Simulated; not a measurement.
Fermi-surface data of VN (P-6m2)

Consider the following.

```
CELL_PARAMETERS angstrom
      2.71048     0.00000     0.00000
     -1.35524     2.34734     0.00000
      0.00000     0.00000     2.62112
ATOMIC_POSITIONS crystal
  V  0.66667 0.33333 0.00000
  N  0.33333 0.66667 0.50000
```

These are PBEsol, rigid bands (plane waves, PAW, scalar-relativistic) values and carry that method's errors. How the cell was made: cell and atoms relaxed with PBEsol.

* **density of states at the Fermi level**: 0.276 states/(eV·cell), both spins
* **bare Sommerfeld coefficient**: 0.33 mJ/(mol of atoms·K²)
* **Drude plasma energy**: 1.85 (x), 1.85 (y), 1.67 (z) eV
* **root-mean-square Fermi velocity**: 2.7e5 m/s
* **resistivity times τ**: 144 (x), 144 (y), 175 (z) ×10⁻²² Ω·m·s

A metal at this level (no band gap); rigid bands, thermally averaged at 300 K, both spins. Spin-orbit coupling is left out. τ is one relaxation time for all states.

VN (P-6m2) is not the form stable at room temperature and pressure; it is a metastable, high-pressure, high- or low-temperature or hypothetical form. Treated as nonmagnetic (a ferromagnetic start lost its moment, other orders weren't tried): VN (P-6m2).
